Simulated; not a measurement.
The starting structures come from a database of crystals and need not be the phases stable at ambient conditions.

By PBEsol, the system below (space group Cmce) comes out a metal. Real Ca2RuO4 is a Mott insulator at ambient conditions, in another structure (Pbca), so the conductance is that of the PBEsol bands in this cell, not of the real material.

Here is the system:

```
Ca2RuO4
1.0
    5.33842     0.00000     0.00000
    0.00000     6.84593     0.00000
    0.00000     2.07887     4.91344
Ca Ru O
4 2 8
Direct
  0.00000   0.69276   0.65362
  0.00000   0.30724   0.34638
  0.50000   0.30724   0.84638
  0.50000   0.69276   0.15362
  0.00000   0.00000   0.00000
  0.50000   0.00000   0.50000
  0.50000   0.33188   0.33406
  0.50000   0.66812   0.66594
  0.00000   0.66812   0.16594
  0.00000   0.33188   0.83406
  0.31870   0.00000   0.81888
  0.68130   0.00000   0.18112
  0.81870   0.00000   0.68112
  0.18130   0.00000   0.31888
```

The cell is taken as given; by PBEsol it stands under a pressure of -8.1 GPa.

Signs of the converged moments (0: under 0.4 μB), in the order of the atoms: 0 0 0 0 + + 0 0 0 0 0 0 0 0.

The current flows along the normal of the first two printed cell vectors. No spin-orbit coupling; the value is a mean over 0.1 eV about the Fermi level. The run is spin-polarised; the ferromagnetic order is imposed and was not compared with others.

Task: Compute, with PBEsol, the ballistic conductance per area.

Result: 0.41 × 10¹⁵ S/m² for both spins, 0.19 from spin up and 0.22 from spin down (polarisation -8 %).
